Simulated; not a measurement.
**Solutes at Σ3 (111) [1-10] symmetric tilt (twin orientation) in Si (diamond structure)**

Method: PBE (plane waves to 420 eV, PAW).

One solute atom a bicrystal cell (high coverage), four sites within some 4 Å of a boundary against the site farthest from both (5 Å or so); the lowest of the four is given, negative where the solute is drawn in.

Spin-orbit coupling is left out.

```
solute                      segregation energy (eV)
--------------------------  -----------------------
one Si atom replaced by Ga                   -0.033
one Si atom replaced by Al                   -0.034
one Si atom replaced by As                    -0.10
one Si atom replaced by Ge                   -0.013
one Si atom replaced by P                    -0.081
one Si atom replaced by Sb               (withheld)
one Si atom replaced by C                (withheld)
one Si atom replaced by B                    0.0072
```

Fill in the missing entries.


- one Si atom replaced by Sb, segregation energy (eV): -0.087
- one Si atom replaced by C, segregation energy (eV): 0.027
